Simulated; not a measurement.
Consider an 8-atom supercell of GaN in the wurtzite structure (space group P6_3mc, No. 186; a = 3.183 Å, c = 5.184 Å) at its relaxed geometry.

The values are results of r2SCAN, no spin-orbit coupling, earlier PAW set, not measurements.

One neutral defect a cell, atoms relaxed at fixed cell.

One change was made to it. Results:

```json
[
 {"quantity": "largest displacement of a host atom from its site in the perfect cell", "base": "–", "after": "0.55 Å"},
 {"quantity": "pressure", "base": "0.0 GPa", "after": "10.7 GPa"}
]
```

Which change produced these results?
A. Ga on a N site (antisite), symmetric start
B. N interstitial (started 1.95 Å from the nearest host atom), symmetric start
C. As on a N site, symmetric start
D. As on a Ga site, symmetric start
E. N on a Ga site (antisite)

E, N on a Ga site (antisite). As it relaxed, the added N atom moved far off the Ga site, so the results are not those of an N atom sitting at the centre of that site. For comparison, the pressure in the other runs: As on a Ga site, symmetric start gives 7.9 GPa; Ga on a N site (antisite), symmetric start gives 36.8 GPa; As on a N site, symmetric start gives 41.0 GPa; N interstitial (started 1.95 Å from the nearest host atom), symmetric start gives 18.3 GPa.

The magnetic state is the one reached from the starting moments; the real material's order can differ, and small cells can't hold many antiferromagnetic ones. The cell is small, so the values are those of an ordered compound at a high defect concentration; dilute-limit values will differ. The mesh was chosen for an insulator and is coarse for the gapless case. Defects with a symmetric start kept the site's symmetry and may sit on a saddle; the others started slightly shaken. Starting moments died away, wholly or in part, for N on a Ga site (antisite), As on a Ga site, Ga on a N site (antisite) and As on a N site and more; another magnetic solution may exist.
